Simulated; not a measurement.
Take Bi in the diamond structure (space group Fd-3m, No. 227; a = 7.288 Å; a hypothetical phase, not in the database extracts checked; relaxed with 0.1 eV smearing) as the base. Axes: x, y, z lie along the cube axes.

Level of theory: PBE (PAW, spin-orbit coupling left out).

Now apply this change: uniaxial strain ε_xx = −1.20 %, all other strain components held at zero, atoms relaxed at fixed cell.

**Question.** Predict the stress tensor and what it implies for the stiffness.

**Answer.** Stress of the strained cell less that of the base (GPa, compression positive):
```
    0.37    0.00    0.00
    0.00    0.35    0.00
    0.00    0.00    0.35
```

Then −Δσ_ii/ε with ε = -0.0120 gives relaxed-ion elastic constants: C11 ≈ 30 GPa, C12 ≈ 29 GPa and C13 ≈ 29 GPa.

The small difference between C11 and C12 rests on one k-mesh (14×14×14) and one smearing, so it is uncertain in this metal. Stability against distortions was not tested.
